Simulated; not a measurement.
Start of a relaxation of Ta(N,C) alloy cell Ta4C3N (rock salt start), prepared with a machine-learned potential:

```yaml
crystal:
  lattice:
    - [0.00000, 4.46803, 4.46803]
    - [4.46728, -0.00192, 4.46995]
    - [4.46728, 4.46995, -0.00192]
  atoms:
    - { symbol: Ta, position: [0.00000, 0.98707, 0.01293] }
    - { symbol: Ta, position: [0.00510, 0.99490, 0.49490] }
    - { symbol: Ta, position: [0.99490, 0.50510, 0.00510] }
    - { symbol: Ta, position: [0.00000, 0.51293, 0.48707] }
    - { symbol: Ta, position: [0.50000, 0.98707, 0.01293] }
    - { symbol: Ta, position: [0.50510, 0.99490, 0.49490] }
    - { symbol: Ta, position: [0.49490, 0.50510, 0.00510] }
    - { symbol: Ta, position: [0.50000, 0.51293, 0.48707] }
    - { symbol: C, position: [0.25000, 0.25000, 0.25000] }
    - { symbol: N, position: [0.25000, 0.25000, 0.75000] }
    - { symbol: C, position: [0.25000, 0.75000, 0.25000] }
    - { symbol: C, position: [0.25000, 0.75000, 0.75000] }
    - { symbol: C, position: [0.75000, 0.25000, 0.25000] }
    - { symbol: N, position: [0.75000, 0.25000, 0.75000] }
    - { symbol: C, position: [0.75000, 0.75000, 0.25000] }
    - { symbol: C, position: [0.75000, 0.75000, 0.75000] }
```

The numbers are results of PBE (plane waves to 420 eV, PAW), not measurements. Scalar-relativistic, without spin–orbit coupling; the runs are not spin-polarised. Its k-point mesh 5×5×5, Fermi–Dirac width 0.05 eV.

Held fixed: nothing of the cell; free forces relaxed under 0.03 eV/Å.

Q: What does it relax into, and how much energy is released?

A: The energy falls by 0.020 eV, and the end has space group Cmmm, which the start had and the run cannot lower.

```yaml
crystal:
  lattice:
    - [0.00000, 4.47271, 4.47271]
    - [4.47101, 0.00307, 4.46963]
    - [4.47101, 4.46963, 0.00307]
  atoms:
    - { symbol: Ta, position: [0.00000, 0.98535, 0.01465] }
    - { symbol: Ta, position: [0.00748, 0.99252, 0.49252] }
    - { symbol: Ta, position: [0.99252, 0.50748, 0.00748] }
    - { symbol: Ta, position: [0.00000, 0.51465, 0.48535] }
    - { symbol: Ta, position: [0.50000, 0.98535, 0.01465] }
    - { symbol: Ta, position: [0.50748, 0.99252, 0.49252] }
    - { symbol: Ta, position: [0.49252, 0.50748, 0.00748] }
    - { symbol: Ta, position: [0.50000, 0.51465, 0.48535] }
    - { symbol: C, position: [0.25000, 0.25000, 0.25000] }
    - { symbol: N, position: [0.25000, 0.25000, 0.75000] }
    - { symbol: C, position: [0.25000, 0.75000, 0.25000] }
    - { symbol: C, position: [0.25000, 0.75000, 0.75000] }
    - { symbol: C, position: [0.75000, 0.25000, 0.25000] }
    - { symbol: N, position: [0.75000, 0.25000, 0.75000] }
    - { symbol: C, position: [0.75000, 0.75000, 0.25000] }
    - { symbol: C, position: [0.75000, 0.75000, 0.75000] }
```
